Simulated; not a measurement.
Consider SrO in the rock salt structure (space group Fm-3m, No. 225).

```
SrO
1.0
    0.00000     2.59746     2.59746
    2.59746     0.00000     2.59746
    2.59746     2.59746     0.00000
Sr O
1 1
Direct
  0.00000   0.00000   0.00000
  0.50000   0.50000   0.50000
```

Cartesian axes are those of the cell as printed.

Calculations: PBE (PAW, no spin-orbit coupling).

Base values:

| Property | Value |
|---|---|
| Valence-band top at Γ | 0.00, 0.00, 0.00 eV |
| Valley order | X along ⟨100⟩ 3.33 eV; Γ 3.79 eV |

Now apply this change: the cell is stretched by 2.00 % along z with no lateral relaxation, atoms relaxed at fixed cell.

Task: What happens to the valence-band top at Γ and valley order?

Result: The valence-band top at Γ (three highest levels, from the VBM) becomes 0.00, 0.00, -0.06 eV (base: 0.00, 0.00, 0.00 eV); the valley order (the lowest conduction-band minima on the path, energy above the VBM, named in the base's zone) becomes X along [100] 3.29 eV; X along [001] 3.36 eV; Γ 3.63 eV (base: X along ⟨100⟩ 3.33 eV; Γ 3.79 eV).

The levels and masses belong to the bands next to the band gap. The cells carry an imposed strain or load. No phonon test of stability was made.
